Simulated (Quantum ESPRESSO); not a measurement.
## Input and output of a self-consistent single point for CsI (Pm-3m, 2 atoms in the cell) (Quantum ESPRESSO)

Level of theory: PBE, PSlibrary ultrasoft (PBE) pseudopotentials (plane waves; Quantum ESPRESSO 7.5).

The input file:

```fortran
&CONTROL
   calculation = 'scf'
   prefix = 'pwscf'
   outdir = './out'
   pseudo_dir = './'
   tprnfor = .true.
   tstress = .true.
/
&SYSTEM
   ibrav = 1
   A = 4.6250890000
   nat = 2
   ntyp = 2
   ecutwfc = 40
   ecutrho = 280
   occupations = 'smearing'
   smearing = 'fermi-dirac'
   degauss = 0.0036749
/
&ELECTRONS
   conv_thr = 1.0e-11
   mixing_beta = 0.7
/
ATOMIC_SPECIES
Cs   132.9055  Cs.pbe-spn-rrkjus_psl.1.0.0.UPF
I    126.9045  I.pbe-n-rrkjus_psl.1.0.0.UPF
ATOMIC_POSITIONS {crystal}
Cs    0.0000000000    0.0000000000    0.0000000000
I     0.5000000000    0.5000000000    0.5000000000
K_POINTS {automatic}
4 4 4  0 0 0
```

Output, abridged:

```
     file Cs.pbe-spn-rrkjus_psl.1.0.0.UPF: wavefunction(s)  5S 6S renormalized
     file I.pbe-n-rrkjus_psl.1.0.0.UPF: wavefunction(s)  5S renormalized
     G-vector sticks info
     --------------------
     sticks:   dense  smooth     PW     G-vecs:    dense   smooth      PW
     Sum        1701     973    293                52635    22887    3791

     bravais-lattice index     =            1
     lattice parameter (alat)  =       8.7402  a.u.
     unit-cell volume          =     667.6623 (a.u.)^3
     number of atoms/cell      =            2
     number of atomic types    =            2
     number of electrons       =        16.00
     number of Kohn-Sham states=           12
     kinetic-energy cutoff     =      40.0000  Ry
     charge density cutoff     =     280.0000  Ry
     scf convergence threshold =      1.0E-11
     mixing beta               =       0.7000
     number of iterations used =            8  plain     mixing
     Exchange-correlation= PBE
                           (   1   4   3   4   0   0   0)

     crystal axes: (cart. coord. in units of alat)
               a(1) = (   1.000000   0.000000   0.000000 )
               a(2) = (   0.000000   1.000000   0.000000 )
               a(3) = (   0.000000   0.000000   1.000000 )

     reciprocal axes: (cart. coord. in units 2 pi/alat)
               b(1) = (  1.000000  0.000000  0.000000 )
               b(2) = (  0.000000  1.000000  0.000000 )
               b(3) = (  0.000000  0.000000  1.000000 )

     ./Cs.pbe-spn-rrkjus_psl.1.0.0.UPF
     Pseudo is Ultrasoft + core correction, Zval =  9.0
     Using radial grid of 1251 points,  9 beta functions with:
     Q(r) pseudized with 0 coefficients

     ./I.pbe-n-rrkjus_psl.1.0.0.UPF
     Pseudo is Ultrasoft + core correction, Zval =  7.0
     Using radial grid of 1247 points,  6 beta functions with:
     Q(r) pseudized with 0 coefficients

     atomic species   valence    mass     pseudopotential
     Cs                9.00   132.90550     Cs( 1.00)
     I                 7.00   126.90450     I ( 1.00)

     48 Sym. Ops., with inversion, found

   Cartesian axes

     site n.     atom                  positions (alat units)
         1        Cs     tau(   1) = (   0.0000000   0.0000000   0.0000000  )
         2        I      tau(   2) = (   0.5000000   0.5000000   0.5000000  )

     number of k points=    10  Fermi-Dirac smearing, width (Ry)=  0.0037
                       cart. coord. in units 2pi/alat
        k(    1) = (   0.0000000   0.0000000   0.0000000), wk =   0.0312500
        k(    2) = (   0.0000000   0.0000000   0.2500000), wk =   0.1875000
        k(    3) = (   0.0000000   0.0000000  -0.5000000), wk =   0.0937500
   [... 7 lines left out ...]

     Dense  grid:    52635 G-vectors     FFT dimensions: (  48,  48,  48)

     Smooth grid:    22887 G-vectors     FFT dimensions: (  36,  36,  36)

     Initial potential from superposition of free atoms

     starting charge      15.9603, renormalised to      16.0000

     Self-consistent Calculation

     iteration #  1     ecut=    40.00 Ry     beta= 0.70
     Davidson diagonalization with overlap
     ethr =  1.00E-02,  avg # of iterations =  7.3

     Threshold (ethr) on eigenvalues was too large:
     Diagonalizing with lowered threshold

     Davidson diagonalization with overlap
     ethr =  2.99E-04,  avg # of iterations =  6.5

     total energy              =     -87.65135345 Ry
     estimated scf accuracy    <       0.03320645 Ry

     iteration #  2     ecut=    40.00 Ry     beta= 0.70
     Davidson diagonalization with overlap
     ethr =  2.08E-04,  avg # of iterations =  3.5

     total energy              =     -87.66170300 Ry
     estimated scf accuracy    <       0.00557747 Ry

     iteration #  3     ecut=    40.00 Ry     beta= 0.70
     Davidson diagonalization with overlap
     c_bands:  2 eigenvalues not converged
     ethr =  3.49E-05,  avg # of iterations =  8.6

     total energy              =     -87.66279220 Ry
     estimated scf accuracy    <       0.00025350 Ry

   [... 7 blocks of this kind left out ...]

     iteration # 11     ecut=    40.00 Ry     beta= 0.70
     Davidson diagonalization with overlap
     ethr =  3.33E-13,  avg # of iterations =  3.5

     total energy              =     -87.66302021 Ry
     estimated scf accuracy    <          3.0E-11 Ry

     iteration # 12     ecut=    40.00 Ry     beta= 0.70
     Davidson diagonalization with overlap
     ethr =  1.90E-13,  avg # of iterations =  2.0

     End of self-consistent calculation

          k = 0.0000 0.0000 0.0000 (  2897 PWs)   bands (ev):

   -17.6151  -7.7757  -4.3197  -4.3197  -4.3197   2.7245   2.7245   2.7245
     6.5798   7.0611   7.0611  10.5139

          k = 0.0000 0.0000 0.2500 (  2838 PWs)   bands (ev):

   -17.6048  -7.7775  -4.3917  -4.2928  -4.2928   1.9324   2.6632   2.6632
     7.4145   7.6770   8.2130  10.4008

   [... 8 blocks of this kind left out ...]

     the Fermi energy is     5.5522 ev

!    total energy              =     -87.66302021 Ry
     estimated scf accuracy    <          2.0E-12 Ry
     smearing contrib. (-TS)   =      -0.00000000 Ry
     internal energy E=F+TS    =     -87.66302021 Ry

     The total energy is F=E-TS. E is the sum of the following terms:
     one-electron contribution =      -5.42933918 Ry
     hartree contribution      =       8.50109952 Ry
     xc contribution           =     -36.97225665 Ry
     ewald contribution        =     -53.76252390 Ry

     convergence has been achieved in  12 iterations

     Forces acting on atoms (cartesian axes, Ry/au):

     atom    1 type  1   force =     0.00000000    0.00000000    0.00000000
     atom    2 type  2   force =     0.00000000    0.00000000    0.00000000

     Total force =     0.000000     Total SCF correction =     0.000000

          total   stress  (Ry/bohr**3)                   (kbar)     P=        2.63
   0.00001785   0.00000000   0.00000000            2.63        0.00        0.00
   0.00000000   0.00001785   0.00000000            0.00        2.63        0.00
   0.00000000   0.00000000   0.00001785            0.00        0.00        2.63

   JOB DONE.
```

The run converged in 12 iterations.

The starting cell comes from a database of computed structures (which also holds hypothetical and non-ambient phases and stackings), without a prior relaxation at this level. Its lattice was rescaled by a random factor within 2.5 % of one. Spin-orbit coupling is off.

Cost on one core of a shared machine: roughly 50 s.
